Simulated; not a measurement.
Starting geometry of a relaxation of a model of amorphous Hf9Si9O38 on rock-salt TiN (001), as a machine-learned potential (CHGNet) left it. It is a model cell: composition and starting density were chosen by hand.

```xyz
120
Lattice="8.4938 0.0000 0.0000 0.0000 8.4938 0.0000 0.0000 0.0000 18.9813" Properties=species:S:1:pos:R:3 pbc="T T T"
N      2.1206     0.0465     0.5188
N      8.4527     2.1932     0.0222
N      2.0863     4.3255     0.4143
N      0.0081     6.4583     0.4298
N      6.3826     0.0491     0.4806
N      4.1903     2.2006     0.5035
N      6.3609     4.3395     0.4592
N      4.2342     6.4497     0.4434
N      2.0520     2.2216     2.4904
N      8.4557     0.1147     2.5010
N      2.0899     6.4655     2.4714
N      8.4590     4.3369     2.4546
N      6.3226     2.2235     2.5085
N      4.2188     0.0983     2.5207
N      6.3420     6.4665     2.5024
N      4.2061     4.3460     2.4851
N      2.0561     0.1295     4.7007
N      8.4178     2.2496     4.6269
N      2.0632     4.3622     4.6593
N      8.4317     6.5048     4.6695
N      6.3082     0.1246     4.7182
N      4.1579     2.2585     4.7158
N      6.3068     4.3894     4.6883
N      4.2037     6.4907     4.6689
N      1.9921     2.2508     6.9146
N      8.4060     0.1411     6.7302
N      2.0880     6.4977     6.7167
N      8.4188     4.4016     6.6414
N      6.2446     2.2727     6.7486
N      4.1721     0.1408     6.6503
N      6.2900     6.5530     6.9853
N      4.1860     4.3908     6.7230
Ti     8.4766     0.0360     0.5269
Ti     2.1651     2.1746     0.2828
Ti     0.0055     4.3875     0.4602
Ti     2.1236     6.5212     0.3459
Ti     4.3022     0.0409     0.4776
Ti     6.1757     2.2205     0.4094
Ti     4.2002     4.3643     0.2833
Ti     6.3930     6.4131     0.2960
Ti     8.4406     2.2314     2.5037
Ti     2.0892     0.1111     2.5616
Ti     8.4515     6.4700     2.5454
Ti     2.0992     4.3412     2.5004
Ti     4.1752     2.2435     2.5684
Ti     6.3291     0.0914     2.5647
Ti     4.2210     6.4536     2.5233
Ti     6.3144     4.3615     2.5199
Ti     8.4280     0.1309     4.6590
Ti     2.0386     2.2449     4.6777
Ti     8.4255     4.3747     4.6142
Ti     2.0615     6.4929     4.6103
Ti     4.1834     0.1368     4.6278
Ti     6.2952     2.2583     4.6340
Ti     4.1910     4.3622     4.6324
Ti     6.3292     6.4988     4.6735
Ti     8.3217     2.2678     6.7135
Ti     2.0896     0.0770     6.8019
Ti     8.4638     6.5361     6.7617
Ti     2.0504     4.4180     6.7231
Ti     4.1752     2.2990     6.8022
Ti     6.2110     0.1756     6.8039
Ti     4.1785     6.4981     6.6559
Ti     6.2909     4.3817     6.8009
Hf     1.8250     2.1952     9.1604
Hf     3.8685     0.3529    13.3235
Hf     3.8781     6.0132    11.7680
Hf     0.8697     5.9419    12.8446
Hf     6.9027     8.0898    12.9791
Hf     6.3808     6.6300     9.4188
Hf     6.3770     8.4144    16.2950
Hf     7.6030     5.2716    15.6075
Hf     6.3558     3.3558    12.9307
Si     1.0225     5.4144     9.7386
Si     2.9101     0.2326    16.8749
Si     4.3575     4.4466    15.8183
Si     4.0380     0.5854     9.6199
Si     2.5027     6.7737    15.2607
Si     2.9716     3.1414    13.5253
Si     7.9679     2.2010    17.2983
Si     7.3545     3.4558     9.8227
Si     0.7460     1.1917    12.4556
O      7.2334     7.1064    14.6505
O      5.0514     7.3470    12.7566
O      2.2722     1.6142    17.3640
O      4.4928     0.0382    17.2837
O      1.1245     1.6667    10.9797
O      5.8483     4.2067    15.1170
O      6.4905     4.5106     8.9077
O      3.9301     5.9941    15.4819
O      3.7616     0.3188    11.2096
O      3.2202     3.4900    15.0912
O      7.1468     7.0958    11.1983
O      4.3230     4.2199    17.3965
O      7.9089     4.6429    13.5221
O      8.2163     0.8206    16.4156
O      1.9800     1.7754    13.4375
O      4.3698     2.3955    13.0435
O      4.5511     6.1541     9.9484
O      2.3965     4.3950    12.6751
O      1.8184     6.1780    10.9555
O      6.3155     1.9708    17.3982
O      2.1648     7.2276    17.0283
O      8.3119     3.6807    16.6669
O      7.7526     1.6106    13.0491
O      5.2007     4.7541    12.3587
O      1.1010     5.9261    15.0013
O      2.6829     6.9007    13.4225
O      6.5534     2.7516    11.0184
O      8.2340     2.4658     8.8317
O      5.4874     0.0029     9.0489
O      5.5669     0.5663    14.5184
O      6.7361     6.5202    17.0526
O      1.9436     4.3257     8.9191
O      0.0844     6.4065     8.8449
O      2.5507     0.1870     8.8697
O      2.8626     8.4923    15.1946
O      0.5511     8.0525    12.7193
O      8.4659     4.4557    10.6194
O      3.9327     2.2003     9.1608
```

All values below come from PBE, scalar-relativistic without spin-orbit coupling (plane waves to 420 eV, PAW). Sampling: a 2×2×1 Γ-centred mesh; Fermi-Dirac width 0.1 eV; no spin polarisation. The cell may change along c alone.

Neighbours within N-N 1.70 Å, N-Ti 2.48 Å, N-Hf 2.71 Å, N-Si 2.18 Å, N-O 1.64 Å, Ti-Ti 3.12 Å, Ti-Hf 3.23 Å, Ti-Si 2.78 Å, Ti-O 2.49 Å, Hf-Hf 3.34 Å, Hf-Si 2.89 Å, Hf-O 2.72 Å, Si-Si 2.60 Å, Si-O 2.04 Å, O-O 1.58 Å count as bonded. Two cations that share two anions don't count as bonded, nor two that share one unless they lie closer than Ti-Ti 3.04 Å, Ti-Hf 3.15 Å, Ti-Si 2.71 Å, Hf-Hf 3.25 Å, Hf-Si 2.81 Å, Si-Si 2.38 Å.

Q: What does the relaxation do?

A: The energy falls by 10 meV/atom in 12 steps, and the largest force component goes from 0.78 to 0.030 eV/Å. Self-consistency was reached. The volume changes by -2.2 %, to 1338.6 Å³ (the energy change holds a step of up to some meV/atom where a fresh plane-wave basis is taken at the new cell). Stress components of up to 1.4 GPa stay. Mean coordination at one set of cut-offs (metal atoms count anions alone where O, N, F or Cl are present; crystal and film together): N 5.56 to 5.62, Ti 5.88 to 5.91, Hf 6.11 to 6.44, Si 4.11 to 4.11, O 2.68 to 2.74.

Q: How do the atoms move (Å, apart from the cell's own change and a common shift)?

A: 
```json
[
 {"atom": "O93", "dx": "0.18", "dy": "-0.30", "dz": "0.27"},
 {"atom": "O96", "dx": "0.04", "dy": "-0.20", "dz": "0.32"},
 {"atom": "Hf68", "dx": "-0.17", "dy": "0.05", "dz": "-0.18"},
 {"atom": "Si75", "dx": "-0.22", "dy": "0.01", "dz": "0.08"},
 {"atom": "Hf71", "dx": "-0.11", "dy": "0.03", "dz": "0.20"},
 {"atom": "O85", "dx": "-0.14", "dy": "0.12", "dz": "-0.09"},
 {"atom": "O111", "dx": "0.17", "dy": "0.00", "dz": "0.10"},
 {"atom": "O86", "dx": "-0.18", "dy": "0.07", "dz": "0.00"},
 {"atom": "N5", "dx": "0.00", "dy": "-0.02", "dz": "-0.19"},
 {"atom": "O83", "dx": "-0.05", "dy": "0.07", "dz": "0.16"},
 {"atom": "O91", "dx": "0.02", "dy": "0.17", "dz": "0.01"},
 {"atom": "O113", "dx": "-0.13", "dy": "-0.06", "dz": "0.10"},
 {"atom": "O92", "dx": "-0.10", "dy": "0.14", "dz": "-0.01"},
 {"atom": "Hf69", "dx": "-0.04", "dy": "0.05", "dz": "0.16"},
 {"atom": "N1", "dx": "0.02", "dy": "0.00", "dz": "-0.17"},
 {"atom": "O105", "dx": "-0.08", "dy": "0.05", "dz": "0.13"},
 {"atom": "Hf70", "dx": "0.08", "dy": "-0.04", "dz": "0.12"},
 {"atom": "O117", "dx": "-0.15", "dy": "0.03", "dz": "0.01"},
 {"atom": "O120", "dx": "0.10", "dy": "-0.02", "dz": "-0.11"},
 {"atom": "O97", "dx": "-0.09", "dy": "0.11", "dz": "0.05"},
 {"atom": "O101", "dx": "0.01", "dy": "0.11", "dz": "-0.10"},
 {"atom": "Si82", "dx": "-0.09", "dy": "0.09", "dz": "0.07"},
 {"atom": "Ti33", "dx": "0.01", "dy": "-0.08", "dz": "-0.12"},
 {"atom": "O102", "dx": "0.06", "dy": "0.06", "dz": "-0.11"},
 {"atom": "O108", "dx": "-0.06", "dy": "0.08", "dz": "-0.09"},
 {"atom": "O100", "dx": "-0.05", "dy": "0.05", "dz": "-0.11"},
 {"atom": "O90", "dx": "-0.04", "dy": "0.09", "dz": "-0.09"},
 {"atom": "O118", "dx": "-0.06", "dy": "0.10", "dz": "0.06"},
 {"atom": "O107", "dx": "-0.07", "dy": "0.02", "dz": "-0.10"},
 {"atom": "Hf73", "dx": "-0.10", "dy": "0.03", "dz": "0.07"},
 {"atom": "O103", "dx": "-0.09", "dy": "-0.08", "dz": "-0.03"},
 {"atom": "Si76", "dx": "-0.06", "dy": "0.10", "dz": "-0.03"},
 {"atom": "O84", "dx": "0.00", "dy": "0.08", "dz": "-0.09"},
 {"atom": "Si79", "dx": "-0.09", "dy": "0.08", "dz": "-0.02"},
 {"atom": "N4", "dx": "0.00", "dy": "-0.03", "dz": "-0.11"},
 {"atom": "O99", "dx": "-0.01", "dy": "0.08", "dz": "-0.08"},
 {"atom": "Si80", "dx": "0.10", "dy": "-0.03", "dz": "0.04"},
 {"atom": "Si77", "dx": "0.10", "dy": "0.00", "dz": "-0.03"},
 {"atom": "Si78", "dx": "-0.09", "dy": "0.04", "dz": "-0.04"},
 {"atom": "O98", "dx": "-0.08", "dy": "0.06", "dz": "0.04"},
 {"atom": "O112", "dx": "-0.06", "dy": "0.05", "dz": "0.06"},
 {"atom": "O104", "dx": "0.05", "dy": "0.02", "dz": "0.09"},
 {"atom": "N2", "dx": "0.00", "dy": "0.00", "dz": "0.10"},
 {"atom": "Ti34", "dx": "0.06", "dy": "0.07", "dz": "-0.05"},
 {"atom": "O119", "dx": "0.09", "dy": "0.01", "dz": "0.05"},
 {"atom": "O106", "dx": "-0.05", "dy": "0.02", "dz": "-0.08"},
 {"atom": "N29", "dx": "0.05", "dy": "-0.03", "dz": "0.07"},
 {"atom": "N6", "dx": "0.02", "dy": "0.00", "dz": "-0.09"},
 {"atom": "Ti36", "dx": "0.01", "dy": "-0.09", "dz": "-0.01"},
 {"atom": "N3", "dx": "0.00", "dy": "-0.01", "dz": "-0.09"},
 {"atom": "Ti61", "dx": "0.09", "dy": "-0.01", "dz": "0.02"},
 {"atom": "O95", "dx": "-0.09", "dy": "0.01", "dz": "0.02"},
 {"atom": "O87", "dx": "-0.05", "dy": "0.06", "dz": "0.04"},
 {"atom": "N27", "dx": "0.01", "dy": "-0.03", "dz": "0.08"},
 {"atom": "N30", "dx": "0.04", "dy": "-0.04", "dz": "0.07"},
 {"atom": "O94", "dx": "-0.04", "dy": "0.07", "dz": "-0.02"},
 {"atom": "Ti58", "dx": "0.06", "dy": "-0.06", "dz": "0.01"},
 {"atom": "N7", "dx": "0.00", "dy": "-0.03", "dz": "-0.08"},
 {"atom": "N32", "dx": "0.02", "dy": "-0.03", "dz": "0.07"},
 {"atom": "Hf67", "dx": "-0.06", "dy": "0.04", "dz": "-0.04"},
 {"atom": "Si81", "dx": "0.06", "dy": "-0.01", "dz": "0.05"},
 {"atom": "O114", "dx": "0.08", "dy": "0.00", "dz": "0.00"},
 {"atom": "N10", "dx": "0.02", "dy": "-0.04", "dz": "-0.06"},
 {"atom": "Hf66", "dx": "-0.06", "dy": "0.04", "dz": "0.03"},
 {"atom": "N9", "dx": "0.03", "dy": "-0.02", "dz": "-0.07"},
 {"atom": "Ti62", "dx": "0.06", "dy": "-0.04", "dz": "-0.03"},
 {"atom": "Ti63", "dx": "0.02", "dy": "-0.06", "dz": "0.04"},
 {"atom": "Ti49", "dx": "0.04", "dy": "-0.02", "dz": "-0.06"},
 {"atom": "O116", "dx": "0.06", "dy": "-0.01", "dz": "0.05"},
 {"atom": "Ti42", "dx": "0.04", "dy": "-0.01", "dz": "-0.06"},
 {"atom": "N26", "dx": "0.04", "dy": "-0.03", "dz": "0.05"},
 {"atom": "N13", "dx": "0.01", "dy": "-0.02", "dz": "-0.06"},
 {"atom": "O89", "dx": "0.03", "dy": "-0.01", "dz": "0.06"},
 {"atom": "Ti38", "dx": "0.00", "dy": "0.05", "dz": "-0.05"},
 {"atom": "Ti37", "dx": "-0.02", "dy": "-0.03", "dz": "-0.05"},
 {"atom": "O109", "dx": "0.04", "dy": "0.00", "dz": "0.05"},
 {"atom": "Ti46", "dx": "0.01", "dy": "-0.03", "dz": "-0.06"},
 {"atom": "N28", "dx": "0.04", "dy": "-0.03", "dz": "0.04"},
 {"atom": "O88", "dx": "-0.05", "dy": "0.04", "dz": "0.00"},
 {"atom": "O110", "dx": "0.06", "dy": "0.01", "dz": "0.02"},
 {"atom": "N11", "dx": "0.02", "dy": "-0.02", "dz": "-0.05"},
 {"atom": "Si74", "dx": "0.04", "dy": "-0.01", "dz": "-0.05"},
 {"atom": "Hf65", "dx": "0.05", "dy": "-0.02", "dz": "0.00"},
 {"atom": "Hf72", "dx": "-0.03", "dy": "0.01", "dz": "0.05"},
 {"atom": "N8", "dx": "0.01", "dy": "0.00", "dz": "-0.05"},
 {"atom": "Ti40", "dx": "-0.03", "dy": "-0.04", "dz": "-0.02"},
 {"atom": "Ti51", "dx": "0.04", "dy": "-0.04", "dz": "-0.02"},
 {"atom": "N31", "dx": "0.03", "dy": "-0.04", "dz": "0.02"},
 {"atom": "N15", "dx": "0.01", "dy": "-0.02", "dz": "-0.05"},
 {"atom": "Ti35", "dx": "0.01", "dy": "0.00", "dz": "-0.05"},
 {"atom": "N22", "dx": "0.04", "dy": "-0.03", "dz": "0.00"},
 {"atom": "N17", "dx": "0.03", "dy": "-0.04", "dz": "-0.01"},
 {"atom": "Ti54", "dx": "0.03", "dy": "-0.03", "dz": "-0.01"},
 {"atom": "Ti60", "dx": "0.04", "dy": "-0.01", "dz": "0.01"},
 {"atom": "Ti50", "dx": "0.02", "dy": "-0.04", "dz": "-0.01"},
 {"atom": "Ti55", "dx": "0.02", "dy": "-0.04", "dz": "-0.01"},
 {"atom": "Ti56", "dx": "0.03", "dy": "-0.03", "dz": "-0.02"},
 {"atom": "N20", "dx": "0.03", "dy": "-0.03", "dz": "0.00"},
 {"atom": "N21", "dx": "0.02", "dy": "-0.03", "dz": "-0.02"},
 {"atom": "N23", "dx": "0.02", "dy": "-0.04", "dz": "0.01"},
 {"atom": "N24", "dx": "0.02", "dy": "-0.03", "dz": "0.02"},
 {"atom": "N25", "dx": "0.03", "dy": "-0.03", "dz": "0.01"},
 {"atom": "Ti47", "dx": "0.02", "dy": "-0.01", "dz": "0.03"},
 {"atom": "Ti44", "dx": "0.01", "dy": "-0.03", "dz": "0.03"},
 {"atom": "Ti45", "dx": "0.02", "dy": "-0.03", "dz": "0.00"},
 {"atom": "N18", "dx": "0.03", "dy": "-0.03", "dz": "0.01"},
 {"atom": "Ti43", "dx": "0.01", "dy": "-0.02", "dz": "-0.03"},
 {"atom": "Ti57", "dx": "0.01", "dy": "-0.03", "dz": "0.02"},
 {"atom": "N14", "dx": "0.01", "dy": "-0.02", "dz": "-0.03"},
 {"atom": "Ti41", "dx": "0.03", "dy": "-0.03", "dz": "0.01"},
 {"atom": "Ti59", "dx": "0.02", "dy": "-0.03", "dz": "0.00"},
 {"atom": "N19", "dx": "0.03", "dy": "-0.02", "dz": "0.00"},
 {"atom": "Ti48", "dx": "0.02", "dy": "-0.03", "dz": "0.02"},
 {"atom": "Ti53", "dx": "0.02", "dy": "-0.02", "dz": "-0.02"},
 {"atom": "Ti64", "dx": "0.02", "dy": "-0.01", "dz": "0.01"},
 {"atom": "N12", "dx": "0.01", "dy": "-0.01", "dz": "-0.02"},
 {"atom": "Ti52", "dx": "0.02", "dy": "-0.02", "dz": "0.00"},
 {"atom": "N16", "dx": "0.01", "dy": "-0.01", "dz": "-0.02"},
 {"atom": "O115", "dx": "-0.02", "dy": "-0.01", "dz": "0.01"},
 {"atom": "Ti39", "dx": "0.01", "dy": "0.01", "dz": "-0.01"}
]
```
